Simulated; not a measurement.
# BeS: tensor shear ε_xz = +0.36 %

Base system: BeS in the zinc blende structure (space group F-43m, No. 216; a = 4.876 Å). Axes: x, y, z lie along the cube axes.

One thing is altered: tensor shear ε_xz = +0.36 % (engineering shear γ = 0.0072); the atoms relax in the strained cell.

The values are results of PBE (PAW; 420 eV plane waves; spin-orbit coupling left out), not measurements. Settings: 12×12×12 k-points, 0.05 eV Fermi–Dirac smearing.

| quantity | base | changed | shift |
|---|---|---|---|
| volume per atom | 14.49 Å³ | 14.49 Å³ | 0.00 Å³ |
| space group | F-43m (No. 216) | Imm2 (No. 44) | – |
| shortest interatomic distance | 2.111 Å | 2.108 Å | -0.003 Å |
| energy relative to the base (free energy F) | 0 meV/atom | +0.2 meV/atom | +0.2 meV/atom |
| pressure (mean of the normal stresses, compression positive) | 0.01 GPa | 0.01 GPa | 0.00 GPa |
| band gap | 3.15 eV | 3.12 eV | -0.03 eV |
| gap character | – | indirect, Γ → X | – |
| smallest direct gap | 5.61 eV | 5.56 eV | -0.05 eV |
| valence-band top at Γ (three highest levels, from the VBM) | 0.00, 0.00, 0.00 eV | 0.00, -0.03, -0.05 eV | – |
| valley order (the lowest conduction-band minima on the path, energy above the VBM, named in the base's zone) | X along ⟨100⟩ 3.15 eV | X along [010] 3.12 eV; X along [001] 3.12 eV | – |
| stress (xx, yy, zz, yz, xz, xy; compression positive) | – | (0.01, 0.01, 0.01, 0.00, -0.59, 0.00) GPa | – |

Cost of the whole job for the changed cell (relaxation, final SCF and bands): about 50 core-seconds (a rough figure).

Whether these cells are dynamically stable was not tested. Labels are those of the standard path for the cell's own space group.
